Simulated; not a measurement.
Start of a relaxation of TiS2 on TiS2 on TiS2 (TiS2 octahedral (1T); facing atoms over hollows or bridges):

```
CELL_PARAMETERS angstrom
      3.37198     0.00000     0.00000
     -1.68599     2.92022     0.00000
      0.00000     0.00000    32.78000
ATOMIC_POSITIONS crystal
  S  0.66667 0.33333 0.27456
  Ti 0.00000 0.00000 0.31818
  S  0.33333 0.66667 0.36181
  S  0.00000 0.00000 0.45638
  Ti 0.66667 0.33333 0.50000
  S  0.33333 0.66667 0.54362
  S  0.66667 0.33333 0.63819
  Ti 0.00000 0.00000 0.68182
  S  0.33333 0.66667 0.72544
```

Level of theory: PBE+D3(BJ) (plane waves to 420 eV, PAW). Scalar-relativistic, without spin–orbit coupling; the runs are not spin-polarised. Its k-point mesh 15×15×1, Fermi–Dirac width 0.05 eV. A dipole correction is on.

Held fixed: the whole cell; free forces relaxed under 0.012 eV/Å.

What does it relax into, and how much energy is released?

The energy falls by 0.029 eV, and the end has space group P3m1, which the start had and the run cannot lower; the largest move of an atom within the cell is 0.266 Å (Ti8).

```
CELL_PARAMETERS angstrom
      3.37198     0.00000     0.00000
     -1.68599     2.92022     0.00000
      0.00000     0.00000    32.78000
ATOMIC_POSITIONS crystal
  S  0.66667 0.33333 0.28254
  Ti 0.00000 0.00000 0.32617
  S  0.33333 0.66667 0.36969
  S  0.00000 0.00000 0.45659
  Ti 0.66667 0.33333 0.49992
  S  0.33333 0.66667 0.54354
  S  0.66667 0.33333 0.63038
  Ti 0.00000 0.00000 0.67372
  S  0.33333 0.66667 0.71746
```
